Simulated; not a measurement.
A structure of fluorite-type NiSi2 (0 0 1) on silicon (0 0 1), half a monolayer of S at both interfaces (film strained to the substrate, faces as cut) off equilibrium:

```yaml
crystal:
  lattice:
    - [7.73575, 0.00000, 0.00896]
    - [0.00000, 3.86787, 0.00032]
    - [3.26018, 0.32472, 31.42335]
  atoms:
    - { symbol: Si, position: [0.47114, 0.98761, 0.06993] }
    - { symbol: Si, position: [0.97197, 0.98757, 0.06993] }
    - { symbol: Si, position: [0.23960, 0.99257, 0.02751] }
    - { symbol: Si, position: [0.73962, 0.97799, 0.02736] }
    - { symbol: Si, position: [0.68494, 0.48422, 0.15656] }
    - { symbol: Si, position: [0.18499, 0.48461, 0.15649] }
    - { symbol: Si, position: [0.45299, 0.48505, 0.11309] }
    - { symbol: Si, position: [0.95382, 0.48496, 0.11310] }
    - { symbol: Si, position: [0.39763, 0.97895, 0.24323] }
    - { symbol: Si, position: [0.89844, 0.97897, 0.24323] }
    - { symbol: Si, position: [0.16661, 0.98196, 0.19964] }
    - { symbol: Si, position: [0.66647, 0.98157, 0.19991] }
    - { symbol: Si, position: [0.61087, 0.46999, 0.32998] }
    - { symbol: Si, position: [0.11098, 0.47022, 0.33034] }
    - { symbol: Si, position: [0.37908, 0.47506, 0.28670] }
    - { symbol: Si, position: [0.87992, 0.47508, 0.28672] }
    - { symbol: Si, position: [0.32447, 0.95986, 0.41751] }
    - { symbol: Si, position: [0.82232, 0.96148, 0.41705] }
    - { symbol: Si, position: [0.09227, 0.96550, 0.37372] }
    - { symbol: Si, position: [0.59211, 0.96580, 0.37323] }
    - { symbol: Si, position: [0.53665, 0.43228, 0.50545] }
    - { symbol: Si, position: [0.03436, 0.44865, 0.50084] }
    - { symbol: Si, position: [0.30732, 0.45496, 0.46072] }
    - { symbol: Si, position: [0.80092, 0.45796, 0.45987] }
    - { symbol: Ni, position: [0.12644, 0.76806, 0.73888] }
    - { symbol: Ni, position: [0.60522, 0.77773, 0.73993] }
    - { symbol: Ni, position: [0.40122, 0.28609, 0.65186] }
    - { symbol: Ni, position: [0.89317, 0.28460, 0.66088] }
    - { symbol: Ni, position: [0.03898, 0.77603, 0.90102] }
    - { symbol: Ni, position: [0.54369, 0.77518, 0.90108] }
    - { symbol: Ni, position: [0.32475, 0.26492, 0.82253] }
    - { symbol: Ni, position: [0.82557, 0.27128, 0.81973] }
    - { symbol: Si, position: [0.88102, 0.78361, 0.70095] }
    - { symbol: Si, position: [0.38456, 0.78357, 0.69629] }
    - { symbol: Si, position: [0.13247, 0.27393, 0.69830] }
    - { symbol: Si, position: [0.62134, 0.28167, 0.69995] }
    - { symbol: Si, position: [0.16288, 0.28584, 0.61871] }
    - { symbol: Si, position: [0.67466, 0.29125, 0.60968] }
    - { symbol: Si, position: [0.85961, 0.78936, 0.62017] }
    - { symbol: Si, position: [0.47082, 0.78942, 0.61528] }
    - { symbol: Si, position: [0.80605, 0.76984, 0.86650] }
    - { symbol: Si, position: [0.30547, 0.76170, 0.86818] }
    - { symbol: Si, position: [0.05342, 0.27761, 0.86727] }
    - { symbol: Si, position: [0.55756, 0.27685, 0.86729] }
    - { symbol: Si, position: [0.09469, 0.27097, 0.78364] }
    - { symbol: Si, position: [0.58795, 0.27389, 0.78339] }
    - { symbol: Si, position: [0.84497, 0.77377, 0.78168] }
    - { symbol: Si, position: [0.34315, 0.76936, 0.78486] }
    - { symbol: S, position: [0.12604, 0.78537, 0.57345] }
    - { symbol: S, position: [0.75375, 0.46298, 0.99288] }
```

Calculation: PBE (plane waves to 420 eV, PAW). Spin–orbit coupling is left out; the runs are not spin-polarised. Its k-point mesh 4×7×1, Fermi–Dirac width 0.05 eV.

Question: What forces act on the atoms (eV/Å, in the order given), and what is the pressure?

Answer: 
| atom | Fx | Fy | Fz |
|---|---|---|---|
| Si1 | -0.256 | -0.091 | 0.119 |
| Si2 | 0.248 | -0.092 | 0.116 |
| Si3 | 0.006 | -0.024 | -0.631 |
| Si4 | 0.008 | -0.399 | 1.227 |
| Si5 | -0.005 | 0.013 | 0.017 |
| Si6 | -0.005 | -0.037 | -0.094 |
| Si7 | 0.191 | 0.006 | 0.045 |
| Si8 | -0.184 | 0.009 | 0.044 |
| Si9 | 0.044 | -0.022 | 0.013 |
| Si10 | -0.048 | -0.020 | 0.019 |
| Si11 | -0.002 | -0.020 | 0.062 |
| Si12 | 0.005 | -0.029 | 0.015 |
| Si13 | 0.018 | -0.011 | -0.030 |
| Si14 | -0.009 | -0.029 | 0.003 |
| Si15 | -0.042 | 0.000 | -0.005 |
| Si16 | 0.031 | -0.006 | -0.007 |
| Si17 | -0.071 | -0.026 | -0.222 |
| Si18 | 0.140 | -0.005 | -0.234 |
| Si19 | 0.033 | 0.021 | 0.109 |
| Si20 | -0.069 | 0.032 | 0.103 |
| Si21 | 0.042 | -0.004 | 0.417 |
| Si22 | 0.298 | -0.159 | 0.448 |
| Si23 | 0.156 | 0.082 | 0.124 |
| Si24 | -0.396 | 0.111 | 0.199 |
| Ni25 | -0.422 | 0.153 | 0.518 |
| Ni26 | 0.137 | 0.024 | 0.496 |
| Ni27 | 0.081 | 0.092 | 0.992 |
| Ni28 | 0.235 | 0.033 | -0.134 |
| Ni29 | 0.013 | -0.097 | 0.889 |
| Ni30 | 0.008 | -0.092 | 0.900 |
| Ni31 | -0.018 | 0.074 | 0.596 |
| Ni32 | 0.055 | 0.047 | 0.597 |
| Si33 | -0.015 | -0.114 | 0.352 |
| Si34 | -0.062 | -0.057 | 0.045 |
| Si35 | 0.215 | 0.078 | 0.523 |
| Si36 | 0.183 | -0.003 | -0.377 |
| Si37 | -0.499 | 0.093 | -0.996 |
| Si38 | 0.167 | -0.006 | -0.635 |
| Si39 | 0.541 | -0.048 | -0.831 |
| Si40 | -0.386 | -0.025 | -1.065 |
| Si41 | -0.021 | 0.041 | -0.212 |
| Si42 | -0.001 | 0.087 | -0.056 |
| Si43 | -0.025 | -0.086 | -0.149 |
| Si44 | 0.067 | -0.088 | -0.158 |
| Si45 | 0.036 | -0.101 | -0.692 |
| Si46 | 0.054 | -0.017 | -0.438 |
| Si47 | 0.062 | 0.035 | -0.426 |
| Si48 | 0.021 | 0.025 | -0.560 |
| S49 | -0.563 | -0.121 | 0.255 |
| S50 | 0.002 | 0.772 | -1.289 |

Pressure: 0.66 GPa.
